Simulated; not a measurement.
wurtzite GaN, (10-10) cell, on its own PBE lattice.

```yaml
crystal:
  lattice:
    - [3.21813, 0.00000, 0.00000]
    - [0.00000, 5.24372, 0.00000]
    - [0.00000, 0.00000, 5.57390]
  atoms:
    - { symbol: Ga, position: [0.00000, 0.99970, 0.00000] }
    - { symbol: N, position: [0.00000, 0.37630, 0.00000] }
    - { symbol: Ga, position: [0.50000, 0.49970, 0.16667] }
    - { symbol: N, position: [0.50000, 0.87630, 0.16667] }
    - { symbol: Ga, position: [0.50000, 0.99970, 0.50000] }
    - { symbol: N, position: [0.50000, 0.37630, 0.50000] }
    - { symbol: Ga, position: [0.00000, 0.49970, 0.66667] }
    - { symbol: N, position: [0.00000, 0.87630, 0.66667] }
```

Values marked by level come from PBE (plane waves to 420 eV, PAW); r2SCAN (plane waves to 500 eV, PAW); PBE with spin-orbit coupling (plane waves to 420 eV, PAW); HSE06 (plane waves to 420 eV, PAW); HSE06 with spin-orbit coupling (plane waves to 420 eV, PAW). Geometries and values that name no level are of the first. Values not marked SOC have no spin–orbit coupling; PBE gaps are too small against experiment. Its k-point mesh 10×6×6, Fermi–Dirac width 0.01 eV. HSE06 ran on meshes of its own (6×4×4, 5×3×3); its edges and gaps are taken over the mesh and over extra points off it, mostly where PBE has its edges.

All levels ran on one geometry.

```
level        mesh  gap (eV)  valence edge over the mean potential (eV)  conduction edge (eV)
---------  ------  --------  -----------------------------------------  --------------------
PBE        10×6×6      1.71                                       4.13                  5.84
r2SCAN     10×6×6      2.11                                       3.85                  5.97
HSE06       6×4×4       ___                                        ___                   ___
PBE+SOC    10×6×6      1.71                                       4.13                  5.84
HSE06+SOC   5×3×3       ___                                        ___                   ___
```

Task: What belongs in the gaps?

Result: 
- HSE06, gap (eV): 2.94
- HSE06, valence edge over the mean potential (eV): 3.31
- HSE06, conduction edge (eV): 6.25
- HSE06+SOC, gap (eV): 2.94
- HSE06+SOC, valence edge over the mean potential (eV): 3.32
- HSE06+SOC, conduction edge (eV): 6.26
